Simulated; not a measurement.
The reference is BeS in the zinc blende structure (space group F-43m, No. 216; a = 4.876 Å). Axes: x, y, z lie along the cube axes.

Levels (PAW, earlier PAW set): PBE (420 eV, no SOC); HSE06+SOC (420 eV, noncollinear with spin-orbit coupling).

Its gap is 3.15 eV with PBE and 4.06 eV with HSE06+SOC.

The change: uniaxial strain ε_zz = −3.61 %, all other strain components held at zero; the atoms relax in the strained cell.

With PBE the gap becomes 2.75 eV.

Task: If the HSE06+SOC correction stayed the same, what would the HSE06+SOC gap be, and what does the HSE06+SOC run give?

Result: A rigid correction of +0.91 eV gives 3.66 eV. The HSE06+SOC run gives 3.68 eV, so the two effects roughly add.

Single points use the geometry relaxed with PBE. HSE06 gaps are upper bounds (no full band path). Differences between runs with and without spin-orbit coupling are approximate. Stability against distortions was not tested.
